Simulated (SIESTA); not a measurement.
# Input and output of a self-consistent single point for CdCo3N (Pm-3m, 5 atoms in the cell) (SIESTA)

Computed with GGA PBEsol, numerical atomic orbitals DZP, PseudoDojo PBEsol standard norm-conserving potentials (rewritten from UPF to PSML) (SIESTA).

Input as run:

```
# files in the folder: Cd.psml Co.psml N.psml (PseudoDojo PBEsol standard)
SystemName  CdCo3N
SystemLabel CdCo3N

NumberOfAtoms                5
NumberOfSpecies              3
%block ChemicalSpeciesLabel
  1 48 Cd
  2 27 Co
  3 7 N
%endblock ChemicalSpeciesLabel
LatticeConstant              1.0 Ang
%block LatticeVectors
     3.855040000    0.000000000    0.000000000
     0.000000000    3.855040000    0.000000000
     0.000000000    0.000000000    3.855040000
%endblock LatticeVectors
AtomicCoordinatesFormat      Ang
%block AtomicCoordinatesAndAtomicSpecies
     0.000000000    0.000000000    0.000000000  1
     1.927520000    1.927520000    0.000000000  2
     0.000000000    1.927520000    1.927520000  2
     1.927520000    0.000000000    1.927520000  2
     1.927520000    1.927520000    1.927520000  3
%endblock AtomicCoordinatesAndAtomicSpecies

XC.functional                GGA
XC.authors                   PBEsol
PAO.BasisSize                DZP
PAO.EnergyShift              0.005 Ry
MeshCutoff                   400 Ry
%block kgrid.MonkhorstPack
    6   0   0  0.0
    0   6   0  0.0
    0   0   6  0.0
%endblock kgrid.MonkhorstPack
OccupationFunction           MP
OccupationMPOrder            0
ElectronicTemperature        0.136 eV
Spin                         polarized
%block DM.InitSpin
  1 +0.00
  2 +3.00
  3 +3.00
  4 +3.00
  5 +0.00
%endblock DM.InitSpin

MaxSCFIterations             150
SCF.Mixer.Method             Pulay
SCF.Mixer.Weight             0.1
SCF.Mixer.History            8
SCF.DM.Tolerance             1.0E-05
Diag.ParallelOverK           true
WriteForces                  true
Charge.Mulliken              end
```

The program printed (abridged):

```
reinit: Reading from file input.fdf

reinit: System Name: CdCo3N
reinit: System Label: CdCo3N

NOTE on units for spin output:
{S} is the spin magnetic moment, in units of the Bohr magneton,
assuming a g-factor for the electron spin of exactly 2.
The spin magnetic moment is then numerically equal to the charge inbalance,
in units of electrons, between the spin-up and -down channels.

coor:   Atomic-coordinates input format  =     Cartesian coordinates
coor:                                          (in Angstroms)

siesta: Atomic coordinates (Bohr) and species
siesta:      0.00000   0.00000   0.00000  1        1
siesta:      3.64248   3.64248   0.00000  2        2
siesta:      0.00000   3.64248   3.64248  2        3
siesta:      3.64248   0.00000   3.64248  2        4
siesta:      3.64248   3.64248   3.64248  3        5

siesta: System type = bulk

initatomlists: Number of atoms, orbitals, and projectors:      5    89    80

siesta: ******************** Simulation parameters ****************************
redata: Spin configuration                          = collinear
redata: Time-Reversal Symmetry                      = T
redata: Number of Atomic Species                    =        3
redata: Mesh Cutoff                                 =   400.0000 Ry
redata: Net charge of the system                    =     0.0000 |e|
redata: Min. number of SCF Iter                     =        0
redata: Max. number of SCF Iter                     =      150
redata: SCF convergence failure will abort job
redata: SCF mix quantity                            = Hamiltonian
redata: Mix DM or H after convergence               =   F
redata: Recompute H after scf cycle                 =   F
redata: Mix DM in first SCF step                    =   T
redata: No kicks to SCF
redata: DM Mixing Weight for Kicks                  =     0.5000
redata: Require Harris convergence for SCF          =   F
   [... lines left out ...]
diag: Absolute tolerance                            =  0.100E-15
diag: Orthogonalization factor                      =  0.100E-05
diag: Memory factor                                 =  1.0000

superc: Internal auxiliary supercell:     5 x     5 x     5  =     125
superc: Number of atoms, orbitals, and projectors:    625  11125  10000

                        Single-point calculation

superc: Internal auxiliary supercell:     5 x     5 x     5  =     125
superc: Number of atoms, orbitals, and projectors:    625  11125  10000

outcell: Unit cell vectors (Ang):
        3.855040    0.000000    0.000000
        0.000000    3.855040    0.000000
        0.000000    0.000000    3.855040

outcell: Cell vector modules (Ang)   :    3.855040    3.855040    3.855040
outcell: Cell angles (23,13,12) (deg):     90.0000     90.0000     90.0000
outcell: Cell volume (Ang**3)        :     57.2910
new_DM -- step:     1
Initializing Density Matrix...

Attempting to read DM from file... Failed...
initDM: WARNING: atom 1 has a closed-shell and cannot be polarized
DM filled with atomic data (user-defined):

InitMesh: MESH = 48 x 48 x 48 = 110592
InitMesh: Mesh cutoff (required, used) =   400.000   428.476 Ry

stepf: Methfessel-Paxton step function
       Using Hermite-Gauss polynomials of order  0
        iscf     Eharris(eV)        E_KS(eV)     FreeEng(eV)     dDmax    Ef(eV) dHmax(eV)
   scf:    1   -17468.195137   -17511.215802   -17511.282996  0.613730 -2.407505 10.641468
     spin moment: {S} , |S| = {        0.0        0.0    5.00918 }     5.00918
   scf:    2   -17523.167308   -17517.816674   -17517.883007  0.142388 -2.985717  8.133181
     spin moment: {S} , |S| = {        0.0        0.0    4.73978 }     4.73978
   scf:    3   -17522.772926   -17521.714861   -17521.782862  0.175738 -3.843607  3.620761
     spin moment: {S} , |S| = {        0.0        0.0    4.30121 }     4.30121
   scf:    4   -17522.228528   -17522.084753   -17522.145867  0.059915 -3.815849  1.134396
     spin moment: {S} , |S| = {        0.0        0.0    4.10629 }     4.10629
   scf:    5   -17522.123852   -17522.144541   -17522.201749  0.026348 -3.986706  0.762097
     spin moment: {S} , |S| = {        0.0        0.0    3.98430 }     3.98430
   scf:    6   -17521.738247   -17522.058332   -17522.114095  0.067205 -3.965224  1.488614
   [... lines left out ...]
   scf:   21   -17522.280846   -17522.280838   -17522.331845  0.000057 -4.228632  0.000711
     spin moment: {S} , |S| = {        0.0        0.0    3.35388 }     3.35388
   scf:   22   -17522.280849   -17522.280844   -17522.331846  0.000038 -4.228626  0.000496
     spin moment: {S} , |S| = {        0.0        0.0    3.35373 }     3.35373
   scf:   23   -17522.280847   -17522.280845   -17522.331846  0.000017 -4.228621  0.000263
     spin moment: {S} , |S| = {        0.0        0.0    3.35368 }     3.35368
   scf:   24   -17522.280847   -17522.280846   -17522.331846  0.000016 -4.228621  0.000184
     spin moment: {S} , |S| = {        0.0        0.0    3.35364 }     3.35364
   scf:   25   -17522.280844   -17522.280845   -17522.331846  0.000016 -4.228621  0.000118
     spin moment: {S} , |S| = {        0.0        0.0    3.35368 }     3.35368
   scf:   26   -17522.280847   -17522.280846   -17522.331846  0.000007 -4.228622  0.000081
     spin moment: {S} , |S| = {        0.0        0.0    3.35365 }     3.35365
SCF Convergence by DM+H criterion
max |DM_out - DM_in|         :     0.0000071947
max |H_out - H_in|      (eV) :     0.0000814062
SCF cycle converged after 26 iterations

Using DM_out to compute the final energy and forces

siesta: E_KS(eV) =           -17522.2808

siesta: E_KS - E_eggbox =    -17522.2808

siesta: Atomic forces (eV/Ang):
     1   -0.000000   -0.000000    0.000000
     2    0.000000    0.000000   -0.000000
     3    0.000000   -0.000000   -0.000000
     4   -0.000000    0.000000   -0.000000
     5   -0.000000   -0.000000    0.000000
   Tot    0.000000    0.000000   -0.000000
   Max    0.000000
   Res    0.000000    sqrt( Sum f_i^2 / 3N )
   Max    0.000000    constrained

Stress tensor Voigt[x,y,z,yz,xz,xy] (kbar):      108.58      108.57      108.58        0.00        0.00        0.00
(Free)E + p*V (eV/cell)   -17526.2143
Target enthalpy (eV/cell)   -17522.3318

siesta: Program's energy decomposition (eV):
siesta: Ebs     =     -2729.076347
siesta: Eions   =     22580.093515
siesta: Ena     =      2054.255678
siesta: Ekin    =      7419.847954
siesta: Enl     =     -1484.968068
siesta: Eso     =         0.000000
siesta: Edftu   =         0.000000
siesta: DEna    =        76.581571
siesta: DUscf   =         1.764497
siesta: DUext   =         0.000000
siesta: Ex      =     -2848.059181
siesta: Ec      =      -161.609781
siesta: Exc     =     -3009.668963
siesta: Eharris =    -17522.280847
siesta: Etot    =    -17522.280846
siesta: FreeEng =    -17522.331846

siesta: Stress tensor (static) (eV/Ang**3):
siesta:     0.067768   -0.000000    0.000000
siesta:     0.000000    0.067767   -0.000000
siesta:     0.000000    0.000000    0.067767

siesta: Cell volume =         57.291035 Ang**3

siesta: Pressure (static):
siesta:                Solid            Molecule  Units
siesta:          -0.00073808         -0.00073808  Ry/Bohr**3
siesta:          -0.06776726         -0.06776726  eV/Ang**3
siesta:        -108.57512087       -108.57512087  kBar

mulliken: Atomic and Orbital Populations:

mulliken: Spin UP

Species: Cd
Atom  Qatom  Qorb
               4s      5s      5s      4py     4pz     4px     5py     5pz
   [... lines left out; the populations below are those of spin DOWN, first for Co ...]
               4px     3dxy    3dyz    3dz2    3dxz    3dx2-y2 3dxy    3dyz
               3dz2    3dxz    3dx2-y2
   2  7.750   0.988   0.326  -0.119   1.004   0.992   1.004   0.123   0.076
              0.123   0.900   0.666   0.755   0.666   0.738  -0.120  -0.088

             -0.088  -0.088  -0.109
   3  7.750   0.988   0.326  -0.119   1.004   1.004   0.992   0.123   0.123
              0.076   0.666   0.900   0.742   0.666   0.750  -0.088  -0.120

             -0.104  -0.088  -0.093
   4  7.750   0.988   0.326  -0.119   0.992   1.004   1.004   0.076   0.123
              0.123   0.666   0.666   0.742   0.900   0.750  -0.088  -0.088

             -0.104  -0.120  -0.093

Species: N
Atom  Qatom  Qorb
               2s      2s      2py     2pz     2px     2py     2pz     2px
               3Pdxy   3Pdyz   3Pdz2   3Pdxz   3Pdx2-y2
   5  3.027   0.870  -0.045   0.836   0.836   0.836  -0.131  -0.131  -0.131
              0.021   0.021   0.013   0.021   0.013

mulliken: Qtot =       36.323

Mulliken Atomic Populations:
Atom #   charge [q] valence [e]      Sz [e]  Species
     1     0.035782   19.964218   -0.126107  Cd
     2     0.366146   16.633854    1.133386  Co
     3     0.366149   16.633851    1.133387  Co
     4     0.366142   16.633858    1.133384  Co
     5    -1.134219    6.134219    0.079601  N
 Total    -0.000000                3.353650
```

The run converged in 26 iterations.

The starting cell comes from a database of computed structures (which also holds hypothetical and non-ambient phases and stackings), without a prior relaxation at this level. The magnetic order is the one reached from the typed start; others were not searched systematically. Values carry the incompleteness of an atom-centred basis. With a pressure of about -11 GPa the cell is away from its equilibrium volume at this level.

Cost on one core of a shared machine: roughly 90 s.
